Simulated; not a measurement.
A geometry from early in the relaxation of a slab of composition MoS2 (6 atoms a cell), a constructed model, named by its composition alone, at the in-plane lattice given.

```
CELL_PARAMETERS angstrom
      3.16100     0.00000     0.00000
     -1.58050     2.73751     0.00000
      0.00000     0.00000    27.00000
ATOMIC_POSITIONS crystal
  Mo 0.66667 0.33333 0.35639
  S  0.33333 0.66667 0.29765
  S  0.33333 0.66667 0.41502
  Mo 0.33333 0.66667 0.57231
  S  0.00000 0.00000 0.51366
  S  0.00000 0.00000 0.63103
```

Model: 6-atom slab, 9x9x1 mesh, Fermi-Dirac 0.025 eV, dipole correction, one frame; held to the start's symmetry, so lower structures may exist; no spin, no spin-orbit, no U.

Q: Which of the free atoms feel forces over three tenths of the largest with PBE with D3(BJ) dispersion, and what are they?

A: 

```json
[
 {"atom": "S3", "Fx (eV/Å)": "0.00", "Fy": "0.00", "Fz": "-0.55"},
 {"atom": "S5", "Fx (eV/Å)": "0.00", "Fy": "0.00", "Fz": "0.52"},
 {"atom": "S6", "Fx (eV/Å)": "0.00", "Fy": "0.00", "Fz": "-0.40"},
 {"atom": "S2", "Fx (eV/Å)": "0.00", "Fy": "0.00", "Fz": "0.38"}
]
```
